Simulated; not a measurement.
Functionals compared on the (100) surface of rutile SnO2 in its 1x1 cell (cut with top plane O, bottom plane O), outermost plane spacing 0.93 Å in the ideal cut, in the program (plane waves, PAW). The structure was relaxed with PBE; the other rows are single points on it, each with its references at the same level. Cutoff 420 eV (500 eV for r2SCAN). Ionisation potential less electron affinity is the bulk band gap; PBE's edges come from a band calculation, the others move with the bulk's levels on the slab's mesh. HSE06 used the coarser mesh 5x3x1.

Slab: 15 atoms, O10Sn5, 11.5 Å thick at the start; k 8x5x1, smearing 0.025 eV, dipole-corrected; all atoms relaxed; held to the start's symmetry, so lower structures may exist; no spin, no spin-orbit, no U. These notes are the PBE run's.

```json
[
 {"functional": "PBE", "surface energy (J/m²)": "1.06", "ionisation potential (eV)": "7.90", "electron affinity (eV)": "7.22", "rough cost of the single point": "–"},
 {"functional": "LDA", "surface energy (J/m²)": "1.50", "ionisation potential (eV)": "8.19", "electron affinity (eV)": "7.66", "rough cost of the single point": "roughly 40 core-seconds"},
 {"functional": "PBEsol", "surface energy (J/m²)": "1.27", "ionisation potential (eV)": "7.91", "electron affinity (eV)": "7.33", "rough cost of the single point": "around 40 core-seconds (rough)"},
 {"functional": "RPBE", "surface energy (J/m²)": "0.83", "ionisation potential (eV)": "7.79", "electron affinity (eV)": "7.02", "rough cost of the single point": "roughly 40 core-seconds"},
 {"functional": "r2SCAN", "surface energy (J/m²)": "?", "ionisation potential (eV)": "?", "electron affinity (eV)": "?", "rough cost of the single point": "roughly 80 core-seconds"},
 {"functional": "HSE06", "surface energy (J/m²)": "1.32", "ionisation potential (eV)": "9.34", "electron affinity (eV)": "6.96", "rough cost of the single point": "around 8 core-minutes (rough)"}
]
```

Some entries are withheld; supply them.


- r2SCAN, surface energy (J/m²): 1.46
- r2SCAN, ionisation potential (eV): 8.41
- r2SCAN, electron affinity (eV): 7.09

The program is an electronic-structure code.
